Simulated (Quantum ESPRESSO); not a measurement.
# σxx against uniaxial strain in rock-salt MgO (space group 225): C11 (Quantum ESPRESSO, PBE)

```yaml
crystal:
  lattice:
    - [0.00000, 2.12803, 2.12803]
    - [2.09611, 0.00000, 2.12803]
    - [2.09611, 2.12803, 0.00000]
  atoms:
    - { symbol: Mg, position: [0.00000, 0.00000, 0.00000] }
    - { symbol: O, position: [0.50000, 0.50000, 0.50000] }
```

Method of the run: PBE, PSlibrary PAW (PBE) pseudopotentials (plane waves; Quantum ESPRESSO 7.5). Settings: ecutwfc = 143 Ry; ecutrho = 858 Ry; occupations = smearing; smearing = fermi-dirac; degauss = 0.000734986 Ry; potentials = {Mg: Mg.pbe-spn-kjpaw_psl.1.0.0.UPF, O: O.pbe-n-kjpaw_psl.0.1.UPF}; K_POINTS = automatic 16 16 16 0 0 0; conv_thr = 1e-10 Ry. The cell above is the first row's. The rows stretch one cube axis (x) by the strain ε and hold the other two. Stress is positive in tension. In all rows fractional positions and the k mesh are held.

| ε (%) | σxx (GPa) |
|---|---|
| -1.5 | ? |
| -1.0 | -2.75 |
| -0.5 | -1.29 |
| 0.0 | 0.09 |
| 0.5 | 1.39 |
| 1.0 | 2.60 |
| 1.5 | 3.74 |
| 2.0 | 4.81 |

Taking a parabola for σxx over the 7 complete rows: Least squares gives σxx = 0.087 + 2.6764·ε - 0.1586·ε². Residuals (row less fit): -0.002, 0.001, 0.003, 0.004, -0.005, -0.005, 0.005; standard error 0.005 (degrees of freedom: 4). The slope at ε = 0, 2.6764 GPa per cent, gives C11 ≈ 100 × 2.6764 = 268 GPa, for the static lattice.

Task: What does the fit predict for σxx at ε = -1.5, and how far is the calculated value from it?

Result: σxx = 0.087 + 2.6764 × (-1.5) - 0.1586 × (-1.5)² = -4.284 GPa. The calculation gives -4.31 GPa, 0.026 GPa below the prediction (0.3 % of the range of σxx in the table). The row lies outside the fitted rows, so this is an extrapolation. From the scatter of the fitted rows alone, a prediction at this place has a standard error of 0.009 GPa, so the miss is 2.8 times that.

Carrying the step between the two nearest rows on in a straight line would have given -4.21, off by 0.10; series whose last step already gives the withheld value aren't shown. The reference cell has the volume at which an earlier scan in this program and functional put its minimum by a fit. The runs keep the symmetry of the cell, so they don't test it for distortions. The unstrained cell stands at a pressure of -0.09 GPa, and the constants belong to that pressure. By symmetry this strain leaves no force on the atoms; the largest in the rows is 0.000 eV/Å. Cutoffs and mesh are single choices, not tested for convergence of this quantity. Series with a scatter that would blur these digits, or in which a gap closes, are not shown. Strain series were run only where this level's volume lies within 10 % of a first guess from the measured size.
